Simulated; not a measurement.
Consider GaCuSe$_{2}$ in the chalcopyrite structure (space group I-42d, No. 122; a = 5.672 Å, c = 11.263 Å). Axes: x, y, z lie along a, b, c of the conventional cell.

All numbers come from an electronic-structure code, PBE, PAW, cutoff 420 eV, no spin-orbit coupling.

Base values:

Shortest interatomic distance: 4.592 bohr

The change: uniaxial stress, 8 GPa compression along x; all other stress components relax to zero.

Estimate the effect on the energy relative to the base and shortest interatomic distance.

The energy increases by 0.325 eV/atom; the shortest interatomic distance stays essentially unchanged (4.592 bohr against 4.595 bohr).

The mesh was chosen for an insulator and is coarse for the gapless case. Load acts through the strain it causes; cell and atoms are relaxed under it. Beyond what the load breaks, stability against distortions was not tested. All final runs are without spin polarisation. Under uniaxial stress, 8 GPa compression along x the cell changed shape so far that it is another structure.
